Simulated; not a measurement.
## Response to strain in hypothetical Pm-3n C

Take C (space group Pm-3n, No. 223; a = 3.8178 Å; a hypothetical phase, not in the database extracts checked) as the base. Axes: x, y, z lie along the cube axes.

Strains are applied to the cell and any free atomic positions relax.

All numbers come from DFT with PBEsol, PAW potentials and a 420 eV plane-wave cutoff, without spin polarisation or spin-orbit coupling.

Notes on the quantities. energy relative to the base: free energy F.

```tsv
variant	energy relative to the base	shortest interatomic distance	pressure	space group
base	0 meV/atom	1.909 Å	0.0 GPa	Pm-3n (No. 223)
isotropic strain +3.77 %	+43 meV/atom	1.981 Å	-15.5 GPa	Pm-3n (No. 223)
uniaxial strain ε_xx = −1.39 %	-0.240 eV/atom	1.376 Å	17.8 GPa	P4_2/mmc (No. 131)
uniaxial strain ε_xx = +5.18 %	-0.268 eV/atom	1.356 Å	9.7 GPa	P4_2/mmc (No. 131)
uniaxial strain ε_yy = −0.88 %	+0.2 meV/atom	1.892 Å	1.6 GPa	P4_2/mmc (No. 131)
```

Without a gap, meshes like the base's 12×12×12 leave anisotropic stresses uncertain by several tenths of a GPa, and small strain energies with them. No phonon test of stability was made. In the base and under isotropic strain, the cubic symmetry fixes every atomic position, so these two rows describe the undistorted structure and can't show whether it would distort. Under uniaxial strain ε_xx = −1.39 % and uniaxial strain ε_xx = +5.18 % the cell ends far below the base's energy: the atoms slid into a distortion with much shorter bonds, so the base is not a stable minimum at this level. Under uniaxial strain ε_yy = −0.88 % the atoms stayed at their undistorted positions, where the forces were already small enough to stop the relaxation. The x and y axes are equivalent in the cubic base, so this row's small energy change belongs to the unstable undistorted structure and doesn't show that a threshold strain is needed for the distortion.
